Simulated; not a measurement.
A computed series for KCl: response to strain

Start from KCl in the rock salt structure (space group Fm-3m, No. 225; a = 6.243 Å). Axes: x, y, z lie along the cube axes.

Strains are applied to the cell and any free atomic positions relax; under biaxial strain the out-of-plane vector relaxes too.

Computed with PBEsol (plane waves to 420 eV, PAW, no spin-orbit coupling).

Notes on the quantities. energy relative to the base: free energy F.

| biaxial strain, plane normal [001], relaxed out of plane (%) | energy relative to the base (meV/atom) |
|---|---|
| 0 | 0.0 |
| 0.5 | 0.2 |
| 1 | 0.8 |
| 1.5 | ? |
| 2 | 3.2 |
| 2.5 | 5.0 |
| 3 | 7.0 |

Problem. Fit ΔE = Aε² + Bε³ (ε in %) to the rows shown and predict the withheld row.

Solution. Least squares on the printed values gives A = 0.855 and B = -0.025 meV/atom (largest residual 0.0 meV/atom); this predicts 1.8 meV/atom, and the run gives 1.9 meV/atom, in agreement.

Whether these cells are dynamically stable was not tested.

The program is an electronic-structure code.
